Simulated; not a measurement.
# Defect calculation: Si_Ti in rock-salt TiC

Calculation: PBE, PAW (plane waves to 420 eV). Set-up: 64-site cell; 4×4×4 shifted k-points; start: the Ti site; no Hubbard U; energies good to tenths of an eV; the relaxation kept the symmetry of the starting site.

Neighbours after relaxation, in Å: of the Si atom: C 2.11, C 2.11, C 2.11, C 2.11, C 2.11, C 2.11.

Formation energies E_f are those of the neutral cell. Chemical conditions: C-rich (Δμ(Ti) = -1.66 eV, Δμ(Si) = -0.41 eV, bounded by 6H silicon carbide; only phases computed here count, gases as isolated molecules at 0 K); Ti-rich (Δμ(Ti) = -0.33 eV, Δμ(Si) = -1.52 eV, bounded by Ti2C (Fd-3m), Ti5Si3 (P6_3/mcm); only phases computed here count, gases as isolated molecules at 0 K). Reference phases: Si: silicon, Ti: hcp Ti.

| charge | moment (μB) | point group | largest move off a lattice site (Å) | E_f, C-rich (eV) | E_f, Ti-rich (eV) |
|---|---|---|---|---|---|
| 0 | not spin-polarised | Oh | 0.06 | 2.91 | 5.35 |

Point groups are those of the whole cell at tolerances of 0.03 and 0.1 Å ("near" where only the looser one holds); none is given for unsettled states.

All states together cost roughly 6 core-minutes.
